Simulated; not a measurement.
Consider a (110) superlattice of 15 layers of AlP and 1 of GaP (both in the zinc blende type), in-plane lattice that of Si; the cell holds Al15P16Ga1. The computed Si lattice used here (3.869 by 5.467 Å) is slightly off cubic, a numerical artefact; on exactly cubic Si the two in-plane strains of each bulk compound would be equal.

Computed with PBE (plane waves to 420 eV, PAW). Scalar-relativistic, without spin–orbit coupling; PBE gaps are too small against experiment. Its k-point mesh 6×5×1, Fermi–Dirac width 0.01 eV.

Predict its period and gap.


* **period**: 31.29 Å
* **in-plane lattice vector**: 3.869 Å
* **strain of bulk AlP held on this lattice, in plane and along the normal**: -0.66 and -0.74 %, then +0.45 %
* **strain of bulk GaP held on this lattice, in plane and along the normal**: -0.63 and -0.70 %, then +0.36 %
* **PBE gap of the superlattice over the mesh and listed points off it**: 1.48 eV
